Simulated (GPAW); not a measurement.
Input and output of a self-consistent single point for NiSb₃ (Im-3, 16 atoms in the cell) (GPAW).

Method of the run: LDA (Perdew-Wang 92), GPAW PAW datasets LDA (gpaw-data 1.0.1) (plane waves; GPAW).

```
NiSb3
1.0
   -4.59273     4.59273     4.59273
    4.59273    -4.59273     4.59273
    4.59273     4.59273    -4.59273
Ni Sb
4 12
Direct
  0.00000   0.00000   0.50000
  0.50000   0.50000   0.50000
  0.00000   0.50000   0.00000
  0.50000   0.00000   0.00000
  0.15873   0.82178   0.66305
  0.84127   0.17822   0.33695
  0.15873   0.49568   0.33695
  0.84127   0.50432   0.66305
  0.66305   0.15873   0.82178
  0.33695   0.84127   0.17822
  0.33695   0.15873   0.49568
  0.66305   0.84127   0.50432
  0.82178   0.66305   0.15873
  0.17822   0.33695   0.84127
  0.49568   0.33695   0.15873
  0.50432   0.66305   0.84127
```

Reference input (self-consistent single point, DFT LDA (Perdew-Wang 92), plane waves, GPAW PAW datasets LDA (gpaw-data 1.0.1)): mode = pw; ecut = 850 eV; xc = LDA; kpts = 3 3 3; mesh shift (steps) = 0 0 0; occupations.name = fermi-dirac; occupations.width = 0.1 eV; nbands = -24; symmetry.symmorphic = false; symmetry.tolerance = 0.0005; maxiter = 120. This run's input differs from it in these lines:

```diff
@@ -31,2 +31,3 @@
             nbands=-24,
+            eigensolver={'name': 'davidson', 'niter': 5},
             symmetry={'symmorphic': False, 'tolerance': 0.0005},
```

Output (repeated stretches shortened):

```
     iter     time        total  log10-change:
                         energy   eigst   dens
iter:   1 --:--:--  -107.179889
iter:   2 --:--:--  -102.105141   -2.06  -1.46
iter:   3 --:--:--   -99.906590   -2.25  -1.51
iter:   4 --:--:--  -114.650243   -1.93  -1.66
iter:   5 --:--:--  -104.340451   -2.95  -1.48
iter:   6 --:--:--   -98.722320   -2.94  -1.72
iter:   7 --:--:--   -97.994419   -2.90  -1.99
iter:   8 --:--:--   -98.003958   -4.82  -2.26
iter:   9 --:--:--   -98.104299c  -4.77  -2.30
iter:  10 --:--:--   -97.966378   -3.41  -2.26
iter:  11 --:--:--   -97.807536   -4.39  -2.44
iter:  12 --:--:--   -97.806844   -5.59  -3.29
iter:  13 --:--:--   -97.806569c  -6.04  -3.32
iter:  14 --:--:--   -97.806187c  -6.88  -3.44
iter:  15 --:--:--   -97.806313c  -6.53  -3.48
iter:  16 --:--:--   -97.806096c  -7.49c -3.64
iter:  17 --:--:--   -97.806120c  -7.06  -3.72
iter:  18 --:--:--   -97.806127c  -8.58c -3.95
iter:  19 --:--:--   -97.806092c  -7.29  -3.98
iter:  20 --:--:--   -97.806097c  -9.30c -4.69c
Converged after 20 iterations.

Dipole moment: (-0.000000, 0.000000, 0.000000) |e|*Ang

Energy contributions relative to reference atoms: (reference = -2278791.619152)

Kinetic:         +1.125669
Potential:       +0.965537
External:        +0.000000
XC:            -101.960182
Entropy (-ST):   -0.315139
Local:           +2.220449
SIC:             +0.000000
--------------------------
Free energy:    -97.963666
Extrapolated:   -97.806097

Showing only first 2 kpts
 Kpt  Band  Eigenvalues  Occupancy
  0   120      6.33100    1.99968
  0   121      6.33100    1.99968
  0   122      6.88956    1.91893
  0   123      7.08427    1.54307

  1   120      6.71364    1.98556
  1   121      7.09198    1.51533
  1   122      7.42991    0.19255
  1   123      7.43673    0.18100

Fermi level: 7.20597

No gap
   [... lines left out ...]
 10 Sb    0.10034    0.04634    0.00000
 11 Sb   -0.10034   -0.04634    0.00000
 12 Sb   -0.00000    0.10034   -0.04634
 13 Sb    0.00000   -0.10034    0.04634
 14 Sb   -0.00000    0.10034    0.04634
 15 Sb    0.00000   -0.10034   -0.04634

Stress tensor:
     0.026783    -0.000000    -0.000000
    -0.000000     0.026783     0.000000
    -0.000000     0.000000     0.026783
Stress (GPa, Voigt): [ 4.2911  4.2911  4.2911  0.     -0.     -0.    ]
```

The run converged in 20 iterations. GPAW prints stress with tension positive. Against the reference run the free energy hardly moves (within 1 meV/atom), the pressure stays at -4.29 GPa and the largest force goes from 0.118 to 0.111 eV/Å. The eigensolver doesn't change the ground state, so this shift in the force is numerical: the density is converged only to the default threshold, and the forces weren't among the convergence criteria.

The starting cell comes from a database of computed structures (which also holds hypothetical and non-ambient phases and stackings), without a prior relaxation at this level. Spin polarisation is off. With a pressure of about -4 GPa the cell is away from its equilibrium volume at this level.

Cost on one core of a shared machine: roughly 20 min.
